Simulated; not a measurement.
Band-edge transport in semiconductors and insulators: GaP (F-43m) under several functionals (unnamed code without spin-orbit coupling). The PBE cell:

Space group F-43m (No. 216); a = 5.5065 Å, b = 5.5065 Å, c = 5.5065 Å, α = 90.00°, β = 90.00°, γ = 90.00°

```
atom  site  symmetry       x       y       z
----  ----  --------  ------  ------  ------
Ga      4a      -43m  0.0000  0.0000  0.0000
P       4d      -43m  0.7500  0.7500  0.7500
```
(The calculation used a cell of 2 atoms; values per cell refer to that cell.)

```json
[
 {"Functional": "PBE", "cell relaxed with": "PBE", "volume (Å³/atom)": "20.87", "band gap": "1.58 eV", "electron conductivity mass": "0.21 mₑ", "hole conductivity mass": "0.44 mₑ", "Seebeck coefficient, n-type 1e19 cm⁻³": "-311 μV/K"},
 {"Functional": "PBEsol", "cell relaxed with": "PBEsol", "volume (Å³/atom)": "20.11", "band gap": "1.45 eV", "electron conductivity mass": "0.34 mₑ", "hole conductivity mass": "0.41 mₑ", "Seebeck coefficient, n-type 1e19 cm⁻³": "-332 μV/K"},
 {"Functional": "r2SCAN", "cell relaxed with": "PBEsol", "volume (Å³/atom)": "20.11", "band gap": "1.84 eV", "electron conductivity mass": "0.34 mₑ", "hole conductivity mass": "0.41 mₑ", "Seebeck coefficient, n-type 1e19 cm⁻³": "-328 μV/K"},
 {"Functional": "HSE06", "cell relaxed with": "PBEsol", "volume (Å³/atom)": "20.11", "band gap": "(withheld)", "electron conductivity mass": "(withheld)", "hole conductivity mass": "(withheld)", "Seebeck coefficient, n-type 1e19 cm⁻³": "(withheld)"}
]
```

Problem. Given the cheaper levels, estimate the HSE06 row.

Solution. 
- HSE06, band gap: 2.25 eV
- HSE06, electron conductivity mass: 0.34 mₑ
- HSE06, hole conductivity mass: 0.41 mₑ
- HSE06, Seebeck coefficient, n-type 1e19 cm⁻³: -329 μV/K

For the band gap, PBE gives 1.58 eV and HSE06 2.25 eV: PBE lies 30 % below.

The PBE and HSE06 rows stand on cells whose volumes differ by 3.8 %, so the difference holds the effect of the cell as well as that of the functional.

Masses are for dilute carriers at 300 K, harmonic means over directions unless an axis is named. Seebeck coefficients are for the stated density at 300 K, with one relaxation time for all states and whether or not that doping can be reached. Spin-orbit coupling is left out.
